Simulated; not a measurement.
Take PbI2 in the CdI2 type structure (space group P-3m1, No. 164; a = 4.5590 Å, c = 6.9727 Å) as the base.

Computed with PBE-D3(BJ) (PAW; 420 eV plane waves; without spin-orbit coupling).

Base values:

| Quantity | Result |
|---|---|
| Density | 6.10 g/cm³ |

It is then changed as follows: the layers are restacked (two layers a cell, second turned by 180° and not shifted, start P6_3/mmc; a/√3 is a third of the long diagonal of a hexagonal layer's cell, and shifts in brackets are in units of the in-plane vectors) and relaxed.

Starting cell:

```yaml
crystal:
  lattice:
    - [-2.27951, -3.94822, 0.00000]
    - [-2.27951, 3.94822, 0.00000]
    - [0.00000, 0.00000, -13.94533]
  atoms:
    - { symbol: I, position: [0.66667, 0.33333, 0.00000] }
    - { symbol: Pb, position: [0.00000, 0.00000, 0.86453] }
    - { symbol: I, position: [0.33333, 0.66667, 0.72906] }
    - { symbol: I, position: [0.33333, 0.66667, 0.50000] }
    - { symbol: Pb, position: [0.00000, 0.00000, 0.36453] }
    - { symbol: I, position: [0.66667, 0.33333, 0.22906] }
```

**Question.** What does the calculation give for the density after the change?

**Answer.** The density shrinks by 0.64 g/cm³ to 5.46 g/cm³.

**Question.** What does the calculation give for the gap character after the change?

**Answer.** The gap character (in this cell's own zone, which can be folded) amounts to indirect, K–Γ (75 % along) → Γ.

With I and Pb present, leaving out spin-orbit coupling can change the band edges. Stability against distortions was not tested. Labels are those of the standard path for the cell's own space group.
